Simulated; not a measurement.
CrCl₂ (Pnnm, No. 58), treated with HSE06 (PAW).

Settings: plane-wave cutoff 500 eV, 4×4×6 k mesh (along the axes of the cell as run), gaussian smearing 0.02 eV, ferromagnetic order with high-spin Cr (8 μB per cell), scalar-relativistic PAW data made under PBE.

Cell (relaxed with r²SCAN):

```cif
data_Cl4Cr2
_chemical_formula_sum 'Cr2 Cl4'
_space_group_name_H-M_alt 'Pnnm'
_space_group_IT_number 58
_space_group_name_Hall '-P 2 2n'
_cell_length_a 6.04374
_cell_length_b 6.64818
_cell_length_c 3.48785
_cell_angle_alpha 90.000
_cell_angle_beta 90.000
_cell_angle_gamma 90.000
loop_
_atom_site_label
_atom_site_type_symbol
_atom_site_symmetry_multiplicity
_atom_site_Wyckoff_symbol
_atom_site_fract_x
_atom_site_fract_y
_atom_site_fract_z
_atom_site_occupancy
Cr1 Cr 2 a 0.00000 0.00000 0.00000 1
Cl1 Cl 4 g 0.28181 0.35611 0.00000 1
```

Q: Estimate the band gap that the calculation returns.

A: 
- band gap: 3.15 eV (on the SCF k mesh)

Note: the ferromagnetic order was assumed, not searched for or taken from measurement (real CrCl₂ orders antiferromagnetically at low temperature); cell and atoms aren't relaxed at this level (largest force component 0.05 eV/Å, pressure 0.9 GPa).

Static lattice: no zero-point or thermal effects.

The program is a code for electronic structure.
